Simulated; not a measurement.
Consider CsSnI3 in the cubic perovskite structure (space group Pm-3m, No. 221; a = 6.2712 Å). Axes: x, y, z lie along the cube axes.

Level of theory: PBE/PAW, scalar-relativistic without spin-orbit coupling, earlier PAW set.

Before the change:

- Band gap = 0.45 eV

Modification: a pure shear with ε_xy = ε_yx = -0.0129, atoms relaxed at fixed cell.

Problem. What happens to the energy relative to the base, stress and band gap?

Solution. The energy grows by 0.5 meV/atom; the stress (xx, yy, zz, yz, xz, xy; compression positive) is (0.11, 0.11, 0.11, 0.00, 0.00, 0.11) GPa; the band gap shrinks by 0.02 eV (0.45 eV → 0.43 eV).

With I present, leaving out spin-orbit coupling can change the band edges. The cells carry an imposed strain or load. No phonon test of stability was made. Many cubic perovskites are stable only at high temperature; tilts and polar distortions were not tested.
